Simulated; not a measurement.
## Effect of holes 2.0×10^21 cm⁻³ on CdS

Consider CdS in the wurtzite structure (space group P6_3mc, No. 186; a = 4.1962 Å, c = 6.8295 Å).

One thing is altered: 0.208 holes added to each cell, a density of 2.0×10^21 cm⁻³, with a uniform compensating background at fixed cell and a 300 K Fermi–Dirac width.

Level of theory: DFT with PBE, PAW potentials and a 420 eV plane-wave cutoff, scalar-relativistic without spin-orbit coupling. Settings: 16×16×9 k-points, 0.0259 eV Fermi–Dirac smearing.

```tsv
quantity	base	changed	shift
gap between the host's bands	1.11 eV	1.20 eV	+0.09 eV
gap character	direct at Γ	direct at Γ	–
Fermi level relative to the doped band's edge (positive inside the band; to 0.05 eV)	–	+0.25 eV	–
```

Cost of the whole job for the changed cell (relaxation, final SCF and bands): very roughly 100 core-seconds.

Carriers are added with a uniform compensating background; total energy and stress of such cells depend on the potential's zero and are not compared; many-body gap narrowing is missing at this level. Stability against distortions was not tested.
